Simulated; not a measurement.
Structure of liquid or glassy (it is in mid-quench) Nb16O40 (periodic cell): The frame is taken from the quench, at a set temperature of 1035 K (mean kinetic temperature of the ramp that ends there 1046 K), run with the CHGNet potential and a short-range wall. O atoms were pushed apart under 1.9 Å during the dynamics, to hinder bonds among them. The volume is set by the preparation, not predicted. It is a model cell: composition and starting density were chosen by hand, and all elements were melted together. The stretch lasted under a few ps.

```yaml
crystal:
  lattice:
    - [9.42319, 0.00000, 0.00000]
    - [0.00000, 9.42319, 0.00000]
    - [0.00000, 0.00000, 9.42319]
  atoms:
    - { symbol: Nb, position: [0.08732, 0.15472, 0.17519] }
    - { symbol: Nb, position: [0.52474, 0.75817, 0.52730] }
    - { symbol: Nb, position: [0.22680, 0.26633, 0.49758] }
    - { symbol: Nb, position: [0.05251, 0.50788, 0.73093] }
    - { symbol: Nb, position: [0.52715, 0.10010, 0.32424] }
    - { symbol: Nb, position: [0.04436, 0.12218, 0.84328] }
    - { symbol: Nb, position: [0.74849, 0.70595, 0.99611] }
    - { symbol: Nb, position: [0.64186, 0.42299, 0.77947] }
    - { symbol: Nb, position: [0.89693, 0.69346, 0.37333] }
    - { symbol: Nb, position: [0.73756, 0.34499, 0.17795] }
    - { symbol: Nb, position: [0.26368, 0.62227, 0.27322] }
    - { symbol: Nb, position: [0.89371, 0.85548, 0.67451] }
    - { symbol: Nb, position: [0.38633, 0.70866, 0.83504] }
    - { symbol: Nb, position: [0.34631, 0.94932, 0.06325] }
    - { symbol: Nb, position: [0.66734, 0.06943, 0.88313] }
    - { symbol: Nb, position: [0.36348, 0.35814, 0.08869] }
    - { symbol: O, position: [0.96261, 0.66893, 0.58540] }
    - { symbol: O, position: [0.30904, 0.56383, 0.08018] }
    - { symbol: O, position: [0.79132, 0.73643, 0.17974] }
    - { symbol: O, position: [0.12617, 0.13440, 0.38089] }
    - { symbol: O, position: [0.24919, 0.77998, 0.95738] }
    - { symbol: O, position: [0.25083, 0.41690, 0.31422] }
    - { symbol: O, position: [0.15713, 0.31242, 0.07063] }
    - { symbol: O, position: [0.73994, 0.19365, 0.02244] }
    - { symbol: O, position: [0.15074, 0.44049, 0.57614] }
    - { symbol: O, position: [0.53357, 0.35212, 0.20673] }
    - { symbol: O, position: [0.08543, 0.68764, 0.27988] }
    - { symbol: O, position: [0.06896, 0.93200, 0.74142] }
    - { symbol: O, position: [0.39685, 0.63019, 0.41765] }
    - { symbol: O, position: [0.86886, 0.05479, 0.76222] }
    - { symbol: O, position: [0.22285, 0.58016, 0.77313] }
    - { symbol: O, position: [0.70397, 0.49095, 0.98219] }
    - { symbol: O, position: [0.81850, 0.44697, 0.72247] }
    - { symbol: O, position: [0.18207, 0.18998, 0.67826] }
    - { symbol: O, position: [0.44742, 0.36170, 0.91235] }
    - { symbol: O, position: [0.92068, 0.23739, 0.24649] }
    - { symbol: O, position: [0.27696, 0.86271, 0.21940] }
    - { symbol: O, position: [0.73996, 0.89551, 0.94817] }
    - { symbol: O, position: [0.99981, 0.03707, 0.02955] }
    - { symbol: O, position: [0.39099, 0.82349, 0.67951] }
    - { symbol: O, position: [0.41523, 0.18879, 0.47799] }
    - { symbol: O, position: [0.03730, 0.31956, 0.83327] }
    - { symbol: O, position: [0.87380, 0.87789, 0.46714] }
    - { symbol: O, position: [0.53365, 0.96881, 0.16113] }
    - { symbol: O, position: [0.69736, 0.64744, 0.41783] }
    - { symbol: O, position: [0.52137, 0.55422, 0.68463] }
    - { symbol: O, position: [0.55263, 0.70574, 0.96074] }
    - { symbol: O, position: [0.62833, 0.21182, 0.74487] }
    - { symbol: O, position: [0.33802, 0.14148, 0.18068] }
    - { symbol: O, position: [0.81462, 0.48751, 0.27210] }
    - { symbol: O, position: [0.87568, 0.68688, 0.83498] }
    - { symbol: O, position: [0.70257, 0.18320, 0.35340] }
    - { symbol: O, position: [0.48974, 0.91684, 0.42582] }
    - { symbol: O, position: [0.48407, 0.99630, 0.88637] }
    - { symbol: O, position: [0.66701, 0.85419, 0.68060] }
    - { symbol: O, position: [0.22129, 0.06696, 0.96424] }
```

Level of theory: PBE, scalar-relativistic without spin-orbit coupling (plane waves to 420 eV, PAW). Sampling: the zone centre alone; Fermi-Dirac width 0.1 eV; no spin polarisation.

Q: What static pressure (without the ions' kinetic part) does the frame have on this sampling and cutoff?

A: -2.91 GPa

Q: What forces act on the atoms?

A: 
```tsv
atom	Fx	Fy	Fz
Nb1	-0.63	0.74	-0.04
Nb2	2.71	-0.58	0.74
Nb3	0.35	-3.40	0.36
Nb4	-2.09	-0.50	-0.76
Nb5	-0.63	-0.19	-0.52
Nb6	1.90	-2.56	-0.47
Nb7	0.53	-0.32	-1.05
Nb8	-0.74	-2.01	1.30
Nb9	-4.80	1.08	1.41
Nb10	1.18	-1.89	0.36
Nb11	1.82	-1.79	-1.51
Nb12	-0.92	-0.85	0.78
Nb13	-0.64	-0.62	1.39
Nb14	1.31	0.82	-0.84
Nb15	-0.61	0.12	-0.72
Nb16	-0.98	-0.19	-1.04
O17	0.89	-1.58	-0.63
O18	0.88	-0.88	1.46
O19	2.00	0.32	1.70
O20	0.78	0.72	0.58
O21	1.92	1.03	-1.38
O22	-0.01	0.67	0.18
O23	-0.01	-0.10	0.47
O24	-0.64	0.56	0.07
O25	-1.57	0.15	-0.40
O26	-0.20	-0.36	0.08
O27	-2.97	-0.08	1.02
O28	0.16	-1.26	-1.07
O29	0.58	1.59	0.84
O30	-2.42	1.20	0.31
O31	0.57	0.79	1.62
O32	0.61	-1.46	0.28
O33	0.71	0.11	-0.96
O34	0.58	-0.45	-1.99
O35	-0.59	0.02	1.57
O36	0.93	0.27	-2.25
O37	-0.23	-1.66	0.84
O38	0.94	0.22	0.36
O39	-1.84	1.20	1.14
O40	-0.12	-0.78	-0.72
O41	-0.50	0.84	-0.62
O42	-0.72	2.95	-0.56
O43	0.77	-0.65	-0.87
O44	0.71	1.30	0.90
O45	-0.11	2.12	2.09
O46	0.25	0.55	0.57
O47	-3.03	0.20	-0.98
O48	0.00	2.52	-0.37
O49	0.81	1.35	0.72
O50	1.05	0.28	-0.16
O51	1.62	0.47	-0.26
O52	-2.15	-0.25	-1.19
O53	0.89	0.24	0.07
O54	-0.11	-0.19	0.84
O55	1.28	-0.60	-1.75
O56	0.53	0.76	-0.96
```
(forces in eV/Å)
